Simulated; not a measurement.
Take InP in the zinc blende structure (space group F-43m, No. 216; a = 5.878 Å) as the base.

Modification: Al takes the place of In on all its sites, then cell and atoms are relaxed.

Levels (PAW): PBEsol (420 eV, no spin-orbit coupling); r2SCAN (500 eV, without spin-orbit coupling); HSE06 (420 eV, without spin-orbit coupling).

One geometry, relaxed with PBEsol, under each level:

Notes on the quantities. hole mass: degenerate bands, along [100].

```json
[
 {"level": "PBEsol", "band gap": "1.45 eV", "lowest conduction level above the VBM at special points": "X 1.45 eV; K 2.32 eV; U 2.32 eV; L 2.71 eV", "electron mass": "0.77 mₑ along k, 0.24 mₑ across (at X)", "hole mass": "0.19, 0.54, 0.54 mₑ (at Γ)", "pressure": "0.00 GPa"},
 {"level": "r2SCAN", "band gap": "1.92 eV", "lowest conduction level above the VBM at special points": "X 1.92 eV; K 2.80 eV; U 2.80 eV; L 3.30 eV", "electron mass": "0.76 mₑ along k, 0.25 mₑ across (at X)", "hole mass": "0.22, 0.54, 0.54 mₑ (at Γ)", "pressure": "0.40 GPa"},
 {"level": "HSE06", "band gap": "(withheld)", "lowest conduction level above the VBM at special points": "(withheld)", "electron mass": "–", "hole mass": "–", "pressure": "–"}
]
```

Task: Give the withheld HSE06 results, with the conduction levels at X, K, U and Γ only (L is left out for HSE06, not because it lies higher).

Result: 
- HSE06, band gap: 2.28 eV
- HSE06, lowest conduction level above the VBM at special points: X 2.28 eV; K 3.19 eV; U 3.19 eV; Γ 4.19 eV

Single points use the geometry relaxed with PBEsol. Their cutoffs differ, which shifts pressures a little. The hybrid gap comes from the SCF mesh plus the semilocal run's edge points and a few special points and is an upper bound. Effective masses come from finite differences of ±0.01 Å⁻¹. Along k means along the line from Γ to the band edge. No phonon test of stability was made.
